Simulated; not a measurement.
Ir: energy against strain

Ir (fcc, Fm-3m, 14.508 Å³/atom at rest) under an equal strain ε in the (111) plane with the normal axis free, as in a coherent film. PBE in a plane-wave DFT program (PAW, default set), 420 eV, 29×29×29 Γ-centred mesh, Fermi-Dirac smearing 0.10 eV; ions are relaxed within the symmetry of each cell.

Here s stands for strain and y for E less E0.

| strain (%) | E less E0 (meV/atom) |
|---|---|
| -2.50 | ? |
| -1.25 | 11.04 |
| -0.83 | 4.66 |
| -0.42 | 1.08 |
| 0.00 | 0.00 |
| 0.42 | 1.41 |
| 0.83 | 5.06 |
| 1.25 | 11.04 |

The 7 complete rows are fitted with a parabola, y against s. Least squares gives y = -0.003 + 0.0969·s + 7.0662·s². Residuals (row less fit): 0.123, -0.124, -0.123, 0.003, 0.126, 0.115, -0.119; standard error 0.149 (degrees of freedom: 4). Twice the quadratic coefficient over the volume, 2 × 7.0662 meV × 10⁴ × 0.1602 / 14.508 Å³, is twice the biaxial elastic modulus of this plane = 1561 ± 21 GPa.

**Question.** What does the fit predict for y at s = -2.50, and how far is the calculated value from it?

**Answer.** y = -0.003 + 0.0969 × (-2.50) + 7.0662 × (-2.50)² = 43.919 meV/atom. The calculation gives 47.64 meV/atom, 3.721 meV/atom above the prediction (7.8 % of the range of y in the table). The row lies outside the fitted rows, so this is an extrapolation. From the scatter of the fitted rows alone, a prediction at this place has a standard error of 0.571 meV/atom, so the miss is 6.5 times that.

One order more, fitted to all 13 runs of the series, follows each within 0.03, so the miss is the next term of a smooth law. In a metal these values are sensitive to mesh and smearing; energies are taken to zero smearing, stresses follow the free energy. Rows are the converged runs of the series near zero and its far end; series whose fitted rows scatter by over a few per cent of the range, as at a crossing or softening among them, aren't shown in this form. Most that stay on the fit to the last digits aren't either.
